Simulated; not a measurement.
Consider a hypothetical 48-atom cell of (Si,Ti)O2 built on the polar orthorhombic (Pca2_1) structure, site fractions Si 0.500, Ti 0.500, short-range order 0.00 in the first shell of the mixed sites (0 is random, a negative value favours unlike neighbours), space group P1 at the end. Its start, already relaxed with a learned potential, which moved it away from the ideal structure:

```xyz
48
Lattice="5.2810 0.0073 -0.0017 0.0134 8.7702 -0.0294 -0.0013 -0.0284 9.4626" Properties=species:S:1:pos:R:3 pbc="T T T"
Si     3.1813     3.3444     1.4169
Ti     3.0950     3.3185     6.1482
Ti     2.9856     7.6296     1.3241
Si     3.0981     7.5999     6.0574
Si     4.7627     3.4215     3.7852
Si     4.7952     3.2759     8.4865
Ti     4.8565     7.5266     3.6262
Ti     4.8920     7.6524     8.4314
Ti     2.2167     1.1495     3.7335
Si     2.1859     1.1188     8.4512
Si     2.1041     5.4385     3.7868
Ti     2.1486     5.4121     8.4742
Ti     0.4083     1.2504     1.3433
Ti     0.3879     1.0604     6.0496
Si     0.5337     5.3379     1.4265
Si     0.4858     5.4617     6.0887
O      4.6129     4.2577     0.5990
O      4.6623     4.3530     5.2842
O      4.6087     8.7013     0.5704
O      4.4795     8.5742     5.3358
O      3.3185     4.3223     3.0158
O      3.4526     4.2540     7.7910
O      3.3631     8.6493     2.8870
O      3.2961     8.6111     7.5968
O      0.7008     0.1034     2.9083
O      0.7869     0.1269     7.7535
O      0.6869     4.4459     2.9863
O      0.6324     4.4533     7.6084
O      1.9980     0.2165     0.4463
O      1.9641     0.0126     5.3445
O      1.9560     4.4113     0.7254
O      1.9026     4.5239     5.2959
O      2.0504     2.2057     2.1127
O      2.0533     2.0332     6.9949
O      1.8583     6.3525     2.2850
O      1.8651     6.4898     6.8304
O      0.7641     2.2259    -0.3024
O      0.6654     2.2210     4.4974
O      0.6988     6.3877    -0.0076
O      0.7209     6.3661     4.5848
O      3.4126     2.3329    -0.1523
O      3.4857     2.3441     4.5378
O      3.3430     6.6434    -0.2219
O      3.2177     6.6087     4.5376
O      4.5443     2.4639     2.2686
O      4.6543     2.3196     7.0281
O      4.6130     6.4734     2.0979
O      4.5349     6.5787     6.7810
```

The numbers are results of PBE (plane waves to 420 eV, PAW), not measurements. Spin–orbit coupling is left out; the runs are not spin-polarised; PBE gaps are too small against experiment. Its k-point mesh 4×2×2, Fermi–Dirac width 0.01 eV.

Predict the alloy's volume, bond lengths and gap once cell and atoms are relaxed further in PBE.

volume per atom: 9.14 Å³
O–Si bonds: 1.827 Å on average, from 1.723 to 1.966 (48)
O–Ti bonds: 1.967 Å on average, from 1.835 to 2.170 (48)
check of the structure type: not passed: over a tenth of the atoms count other neighbours than the ideal type within 1.2 times their shortest bond (scaled by covalent radii), so no mixing enthalpy is given; Si and Ti have six O neighbours each on average, not the seven of the ideal Pca2_1 type, and the values belong to this collapsed structure
PBE gap over the mesh and listed points off it: 2.42 eV
